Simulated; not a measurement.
WSi2 (C11b type), cell Si36W18, with the crystal as the starting point [in the run: it stayed crystalline; mean temperature 311 K (target 300 K)]; MD at a mean temperature of 311 K and a mean pressure of 0.0 GPa, 7.7 ps sampled (in preparation the cell's angles were held), k-points: 2x2x2 mesh shifted by half a step, no spin polarisation or spin-orbit coupling.

Prepared at the same level. On the run's last frame a denser k-mesh moved the forces by 0.047 eV/Å rms, the static pressure by 0.10 GPa and the free energy by 3 meV/atom, which is about how far such values are converged. Warnings of the run: stress scf threshold loose, symmetry auto disabled.

Q: Estimate the coordination of W (bonds up to Si-W 3.34 Å); first peak of g(Si-Si); density; coordination of Si (bonds up to Si-Si 2.94, Si-W 3.34 Å) that PBE returns for this input.

A: 
The coordination of W (bonds up to Si-W 3.34 Å) is 10.00 (10-fold 100 %). The first peak of g(Si-Si) is 2.64 Å, height 6.2 and the density is 9.64 g/cm³. The coordination of Si (bonds up to Si-Si 2.94, Si-W 3.34 Å) is 10.00 (10-fold 100 %).
